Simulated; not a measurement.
The reference is PbO₂ in the rutile structure (space group P4_2/mnm, No. 136; a = 4.998 Å, c = 3.411 Å).

Structures relaxed with PBEsol (PAW; 420 eV plane waves; no spin-orbit coupling).

Base:

Simulated powder pattern, Cu Kα1, λ = 1.54056 Å (kinematic, ideal powder, no thermal factors, no anomalous dispersion; the 10 strongest lines at most, above 2 %, up to 2θ = 90°):

| 2θ (°) | I/Imax (%) | hkl |
|---|---|---|
| 25.18 | 100 | (110) |
| 31.73 | 95 | (101) |
| 35.90 | 30 | (200) |
| 48.66 | 73 | (211) |
| 51.68 | 16 | (220) |
| 58.33 | 18 | (310) |
| 60.19 | 19 | (112) |
| 61.93 | 21 | (301) |
| 73.71 | 17 | (321) |
| 84.80 | 14 | (411) |

Now apply this change: cell and atoms relaxed at a pressure of 22.5 GPa.

Q: Where do the lines fall after the change?

A: 
Simulated powder pattern, Cu Kα1, λ = 1.54056 Å (kinematic, ideal powder, no thermal factors, no anomalous dispersion; the 10 strongest lines at most, above 2 %, up to 2θ = 90°):

| 2θ (°) | d (Å) | I/Imax (%) | hkl |
|---|---|---|---|
| 26.77 | 3.328 | 96 | (110) |
| 32.54 | 2.749 | 100 | (101) |
| 38.21 | 2.353 | 29 | (200) |
| 51.05 | 1.788 | 71 | (211) |
| 55.15 | 1.664 | 15 | (220) |
| 61.38 | 1.509 | 20 | (112) |
| 62.34 | 1.488 | 17 | (310) |
| 65.52 | 1.424 | 19 | (301) |
| 78.46 | 1.218 | 17 | (321) |
| 87.11 | 1.118 | 15 | (312) |

The indices refer to the base's conventional cell; one index is shown for lines that coincide.

A case with no gap was solved on a k-mesh chosen for an insulator, which is coarse for it. Load acts through the strain it causes; cell and atoms are relaxed under it. Stability against distortions was not tested. No other phases were tried under pressure. The final runs are not spin-polarised.
